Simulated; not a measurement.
Consider a 16-atom supercell of KI in the rock salt structure (space group Fm-3m, No. 225; a = 7.007 Å) at its relaxed geometry.

All numbers come from Kohn–Sham DFT with the PBEsol functional, run with PAW and 420 eV plane waves, no spin-orbit coupling.

For the base:

| Property | Value |
|---|---|
| Mean distance from the defect site to its nearest host atoms | 350 pm |
| Pressure | 0.0 GPa |

One thing is altered: a neutral I on a K site (antisite), atoms relaxed at fixed cell, starting from a slightly rattled geometry.

Tabulated Pauling electronegativity and covalent radius: K 0.82, 2.03 Å; I 2.66, 1.39 Å.

Question: What does the calculation give for the mean distance from the defect site to its nearest host atoms, pressure and largest displacement of a host atom from its site in the perfect cell after the change?

Answer: The mean distance from the defect site to its nearest host atoms grows by 4 pm, from 350 pm to 354 pm; the pressure goes from zero to 0.3 GPa; the largest displacement of a host atom from its site in the perfect cell is 0.30 Å.

Perfect KI is non-magnetic; the moment comes from the antisite, and other spin states of the defect cell were not ruled out. In so small a cell the defect repeats every 9.9 Å: this is an ordered compound, not a dilute defect. The defect cell is spin-polarised and ends with 2.0 μB.
